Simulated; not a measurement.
Consider a (0001) superlattice of 6 layers of CdO and 6 of ZnS (both in the wurtzite type), in-plane lattice that of CdO; the cell holds Cd6O6Zn6S6 (CdO and ZnS held in this type, which need not be the stable form).

Method: PBE (plane waves to 420 eV, PAW). Scalar-relativistic, without spin–orbit coupling; PBE gaps are too small against experiment. Its k-point mesh 12×12×1, Fermi–Dirac width 0.01 eV.

Task: Predict its period and gap.

Result: 
- period = 37.09 Å
- in-plane lattice vector = 3.670 Å
- strain of bulk ZnS held on this lattice, in plane and along the normal = -4.55 %, then +2.76 %
- PBE gap of the superlattice over the mesh and listed points off it = closed, bands overlapping by 0.1 eV
- slope of the mean potential energy in CdO = +3.4 MV/cm × e
- slope of the mean potential energy in ZnS = -2.5 MV/cm × e
